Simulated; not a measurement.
Antifluorite Li2Te

Computed with PBEsol (PAW).

Numerical settings: plane-wave cutoff 520 eV, 10×10×10 k mesh, Fermi–Dirac smearing 0.01 eV, scalar-relativistic PAW data made under PBE.

Cell: measured lattice: a = b = c = 6.5168 Å, α = β = γ = 90.00°.

For antifluorite Li2Te, the band gap is 2.39 eV and the smallest direct gap on the k points sampled is 3.01 eV.

Note: cell and atoms aren't relaxed at this level (pressure -0.9 GPa).

Spin–orbit coupling is not included; with these elements it can move the gap by several tenths of an eV or more.

Computed values are for the static lattice.

The program is a code for electronic structure.
